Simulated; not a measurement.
Input for Zr-slab on MoSSe (a run towards one local minimum of the spacing) (MoSSe trigonal-prismatic (1H); facing atoms over hollows or bridges; layers strained to one cell):

Input:
```yaml
crystal:
  lattice:
    - [3.217135494, 0.0, 0.0]
    - [-1.608567747, 2.786121065, 0.0]
    - [0.0, 0.0, 31.83]
  atoms:
    - { symbol: S, position: [0.666666667, 0.333333333, 0.297953396] }
    - { symbol: Mo, position: [0.333333333, 0.666666667, 0.345842434] }
    - { symbol: Se, position: [0.666666667, 0.333333333, 0.402394342] }
    - { symbol: Zr, position: [0.333333333, 0.666666667, 0.4663082] }
    - { symbol: Zr, position: [0.666666667, 0.333333333, 0.544222076] }
    - { symbol: Zr, position: [0.333333333, 0.666666667, 0.626186768] }
    - { symbol: Zr, position: [0.666666667, 0.333333333, 0.701949883] }
  symmetry: { detect: true }
basis:
  ecutwfc: 500
  ecutrho_ratio: 4
  xc_grid: 4
kpoints:
  mp_grid: { grid: [15, 15, 1] }
hamiltonian:
  xc: r2scan
  dispersion: none
  pseudopotentials: { kind: paw }
scf:
  n_extra_bands: 19
  occupations: { method: fermi_dirac, width: 0.05 }
  convergence: { dr2_threshold: 0.000000001 }
output:
  eigenvalues: true
efield:
  axis: 3
  dipole_correction: true
```

Level of theory: r2SCAN (plane waves to 500 eV, PAW). Scalar-relativistic, without spin–orbit coupling; the runs are not spin-polarised. Its k-point mesh 15×15×1, Fermi–Dirac width 0.05 eV. A dipole correction is on.

Problem. Write the closing report of this run, without the band table and long remarks, to eight decimals at most.

Solution. 
```
SCF converged after 13 iterations
Free energy (F): -28133.042199 eV
Harris-Foulkes:  -28133.042199 eV  (|F-HF|=1.24e-10)
Internal energy: -28132.990619 eV  (E = F + TS)
E sigma→0 (E₀):  -28133.016409 eV
Entropy (-TS):   -0.051580 eV (-7.369 meV/atom)
Fermi energy:    4.925159 eV
Dipole field:    D = 0.020640 V/Å  (p = 0.032543 e·Å, saw-weighted, corrected)
Work function:   Φ+ = 4.2844 eV   Φ− = 4.9414 eV
Levels:          The Fermi level and band energies are counted from a zero that moves with the ramp; work functions are not
--- Per-component energies (eV) ---
  E_band       = -1664.914195
  E_kinetic    = 2000.107772
  E_local      = -119598.448386  (includes V_loc(G=0)·N_el)
  E_nonlocal   = -102.597455
  E_hartree    = 58764.165321
  E_xc         = -991.481004
  E_vxc        = -1301.328206  (∫ρ·V_xc dr)
  E_paw        = -17636.748312  (= ΣΔE_a)
  E_vpaw       = -268.070495  (= ΣTr[D̂ρ^β])
  E_aug_tail   = -0.000160  (compensation charges beyond the density's cutoff)
  E_vtau       = 76.523926  (kinetic-family band-sum trace: ∫τ·v_τ [+ j·A + Jᵃ·Aᵃ] dr)
  E_efield     = 0.000336  (sawtooth field / dipole correction)
  E_vefield    = 0.568378  (∫n·V_field dr)
  E_ewald      = 49434.765977
  E_core_change = -2.754707  (= ΣΔE_core)
  E_smearing   = -0.051580  (= −TS)
  E_closure    = 0.000000  (closes the sum)
  Σ components = -28133.042199   (vs F -28133.042199, Δ=0.00e0)
```

Cost: about 50 core-seconds (a rough figure).
